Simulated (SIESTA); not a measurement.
Checking a run of SIESTA on Te4Mo2WSe2 (P3m1, 9 atoms in the cell). The aim is a self-consistent single point with DFT, GGA PBEsol, numerical atomic orbitals DZP, PseudoDojo PBEsol standard norm-conserving potentials (rewritten from UPF to PSML).

Input as run:

```
# files in the folder: Te.psml Mo.psml W.psml Se.psml (PseudoDojo PBEsol standard)
SystemName  siesta
SystemLabel siesta

NumberOfAtoms                9
NumberOfSpecies              4
%block ChemicalSpeciesLabel
  1 52 Te
  2 42 Mo
  3 74 W
  4 34 Se
%endblock ChemicalSpeciesLabel
LatticeConstant              1.0 Bohr
%block LatticeVectors
     6.567459687    0.000000000    0.000000000
    -3.283729844    5.687586196    0.000000000
     0.000000000    0.000000000   60.594124878
%endblock LatticeVectors
AtomicCoordinatesFormat      Ang
%block AtomicCoordinatesAndAtomicSpecies
     0.000000000    0.000000000   24.509111631  1
    -0.000003284    3.791726027    3.525972127  1
    -0.000003284    3.791726027   10.487631134  1
     0.000000000    0.000000000   17.546240741  1
     0.000000000    0.000000000    7.004680836  2
    -0.000003284    3.791726027   21.025555391  2
     0.000000000    0.000000000   35.041582417  3
    -0.000003284    3.791726027   31.962794932  4
    -0.000003284    3.791726027   38.121581784  4
%endblock AtomicCoordinatesAndAtomicSpecies

XC.functional                GGA
XC.authors                   PBEsol
PAO.BasisSize                DZP
PAO.EnergyShift              0.005 Ry
MeshCutoff                   300 Ry
%block kgrid.MonkhorstPack
    5   0   0  0.0
    0   5   0  0.0
    0   0   1  0.0
%endblock kgrid.MonkhorstPack
OccupationFunction           MP
OccupationMPOrder            0
ElectronicTemperature        0.02 eV

MaxSCFIterations             150
SCF.Mixer.Method             Pulay
SCF.Mixer.Weight             0.2
SCF.Mixer.History            6
SCF.DM.Tolerance             1.0E-05
Diag.ParallelOverK           true
WriteForces                  true
Charge.Mulliken              end
```

Output (repeated stretches shortened):

```
reinit: Reading from file input.fdf

reinit: System Name: siesta
reinit: System Label: siesta

coor:   Atomic-coordinates input format  =     Cartesian coordinates
coor:                                          (in Angstroms)

siesta: Atomic coordinates (Bohr) and species
   [... lines left out ...]
diag: Orthogonalization factor                      =  0.100E-05
diag: Memory factor                                 =  1.0000

superc: Internal auxiliary supercell:     7 x     7 x     3  =     147
superc: Number of atoms, orbitals, and projectors:   1323  24255  34692

                        Single-point calculation

superc: Internal auxiliary supercell:     7 x     7 x     3  =     147
superc: Number of atoms, orbitals, and projectors:   1323  24255  34692

outcell: Unit cell vectors (Ang):
        3.475350    0.000000    0.000000
       -1.737675    3.009741    0.000000
        0.000000    0.000000   32.065030

outcell: Cell vector modules (Ang)   :    3.475350    3.475350   32.065030
outcell: Cell angles (23,13,12) (deg):     90.0000     90.0000    120.0000
outcell: Cell volume (Ang**3)        :    335.3971
new_DM -- step:     1
Initializing Density Matrix...

Attempting to read DM from file... Failed...
DM filled with atomic data:

InitMesh: MESH = 32 x 32 x 360 = 368640
InitMesh: Mesh cutoff (required, used) =   300.000   312.423 Ry

stepf: Methfessel-Paxton step function
       Using Hermite-Gauss polynomials of order  0
        iscf     Eharris(eV)        E_KS(eV)     FreeEng(eV)     dDmax    Ef(eV) dHmax(eV)
   scf:    1   -22872.920491   -23527.352661   -23527.354398  1.022179 -3.416733138.848813
   scf:    2    89022.456122    12303.573468    12303.571627 26.507508 -6.546978**********
   scf:    3   -21546.167302   -18884.586618   -18884.590503 24.850959 -6.184269559.056925
   scf:    4   -20654.599093   -21790.665616   -21790.667635  2.591138 -4.829667388.480007
   scf:    5   -23743.927201   -23205.493854   -23205.495934  2.775426 -4.497457212.516475
   scf:    6   -23851.129176   -23791.534041   -23791.535760  0.825748 -4.214358 41.792757
   scf:    7   -23702.716064   -23795.543052   -23795.544549  0.402654 -4.074479 54.598218
   [... 74 lines left out ...]
   scf:   82   -23828.737980   -23828.737979   -23828.745124  0.000007 -4.563073  0.003975
   scf:   83   -23828.737980   -23828.737980   -23828.745124  0.000044 -4.563067  0.004417
   scf:   84   -23828.737979   -23828.737980   -23828.745124  0.000029 -4.563065  0.001074
   scf:   85   -23828.737980   -23828.737980   -23828.745124  0.000005 -4.563065  0.000186
SCF Convergence by DM+H criterion
max |DM_out - DM_in|         :     0.0000049555
max |H_out - H_in|      (eV) :     0.0001863433
SCF cycle converged after 85 iterations

Using DM_out to compute the final energy and forces

siesta: E_KS(eV) =           -23828.7380

siesta: E_KS - E_eggbox =    -23828.7380

siesta: Atomic forces (eV/Ang):
     1    0.000001    0.052553   -1.303170
     2    0.001092   15.154109   15.308418
     3    0.000001   -0.058954   -1.278925
     4    0.000001    0.053361    1.301250
     5   -0.000508   -4.328516    9.120475
     6   -0.000003   -0.106248    0.002615
     7   -0.001118  -15.109293  -21.304442
     8   -0.000074   -0.146198    1.426245
     9    0.000313    4.489392   -3.273392
   Tot   -0.000294    0.000206   -0.000927
   [... lines left out ...]
siesta: FreeEng =    -23828.745124
siesta: Cell volume =        335.397116 Ang**3
siesta:         203.71227282       1249.90141452  kBar
   [... lines left out ...]

Mulliken Atomic Populations:
Atom #   charge [q] valence [e]  Species
     1     0.011837   15.988163  Te
     2    -0.802270   16.802270  Te
     3    -0.018403   16.018403  Te
     4     0.003797   15.996203  Te
     5    -0.062642   14.062642  Mo
     6    -0.005391   14.005391  Mo
     7     0.598191   13.401809  W
     8    -0.022349   16.022349  Se
     9     0.297231   15.702769  Se
 Total     0.000000
```

### Question
Can these results be used? Check the input.

### Answer
The run is not sound. The fault is a wrong length unit for the atomic coordinates. Cartesian positions given in Bohr were read as ångströms, while the cell vectors were rightly read in Bohr, so the atoms sit in the wrong places. To fix it, make label and numbers agree, by changing either. The run converged in 85 iterations without an error; against the sound input the free energy rises by 3.63 eV/atom, the pressure goes from -0.45 to 20.37 GPa, the largest force goes from 0.567 to 26.12 eV/Å and no clean gap remains on the mesh (levels overlap or are partly filled), against 0.85 eV before.

An input that runs soundly differs in these lines (not the only fix; some lines may just follow from the change or write a value another way):
```diff
-SystemName  siesta
+SystemName  Te4Mo2WSe2
-AtomicCoordinatesFormat      Ang
+AtomicCoordinatesFormat      Bohr
```

With that input, the run converged in 19 iterations: free energy E − TS -23861.4443 eV; top of the valence band (on the code's own zero) -4.50 eV; gap on the k-point mesh 0.85 eV; pressure -0.45 GPa; largest force (vector length) 0.567 eV/Å (DFT, GGA PBEsol, numerical atomic orbitals DZP, PseudoDojo PBEsol standard norm-conserving potentials (rewritten from UPF to PSML)).

On the sound input: the cell holds a stack of three layers (two of MoTe2, one of WSe2) with vacuum above it, so the pressure is an average over slab and vacuum, not that of a bulk crystal. The 5 × 5 × 1 mesh misses the K point, so the true gap can be smaller than the one on the mesh. The starting cell comes from a database of computed structures (which also holds hypothetical and non-ambient phases and stackings), without a prior relaxation at this level. Spin-orbit coupling is off. Values carry the incompleteness of an atom-centred basis.
